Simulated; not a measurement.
System: fluorite HfO2 (high-temperature phase). Method: B3LYP (VWN-RPA form) (PAW).

Run with plane-wave cutoff 520 eV, 8×8×8 k mesh, scalar-relativistic PAW data made under PBE.

Computed at the level's own relaxed cell.

Question: Predict the elastic constant C12, Voigt–Reuss–Hill bulk modulus, elastic constant C11, Poisson ratio, polycrystal shear modulus (Hill average) and elastic constant C44.

Answer: 
- elastic constant C12 = 98.1 GPa
- Voigt–Reuss–Hill bulk modulus = 258 GPa
- elastic constant C11 = 577 GPa
- Poisson ratio = 0.297
- polycrystal shear modulus (Hill average) = 121 GPa
- elastic constant C44 = 73.7 GPa

Note: symmetry holds this phase in the static calculation, where it need not be a minimum; held by symmetry at 0 K, a high-temperature phase can be a saddle point.

Elastic constants are with the ions relaxed.

Spin–orbit coupling is not included.

Static lattice: no zero-point or thermal effects.
